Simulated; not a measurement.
**Li: alloy series**

Take Li in the bcc (W type) structure (space group Im-3m, No. 229; a = 3.435 Å) as the base.

The other end (x = 1) is K in the bcc (W type) structure (space group Im-3m, No. 229): 73.56 Å³/atom, gap zero.

K replaces a fraction x of Li; each row is one arrangement (x, atoms in the cell, starting space group or random), fully relaxed.

Computed with PBE, no spin-orbit coupling.

```tsv
K fraction x	volume per atom (Å³/atom)
0	20.268
0.25 (Cmmm, 4 atoms)	31.725
0.25 (R-3m, 4 atoms)	31.641
0.5 (Fd-3m, 4 atoms)	43.732
0.75 (Immm, 4 atoms)	?
1	73.564
```

### Question
Fit V(x) = (1 − x) V(0) + x V(1) − b x(1 − x) with the ends held (b = 0 is Vegard's rule) to the rows shown and predict the withheld row.

### Answer
Least squares on the printed values gives b = 11.38 Å³/atom, against 60.240 Å³/atom from the straight line alone (largest residual 0.338 Å³/atom); this predicts 58.106 Å³/atom, and the run gives 59.168 Å³/atom, 1.062 higher.

Each cell is one ordered arrangement of few atoms, which overstates ordering effects compared with a random alloy. Whether these cells are dynamically stable was not tested. Under x(K) = 0.25, 4 atoms, Cmmm the cell changed shape so far that it is another structure.
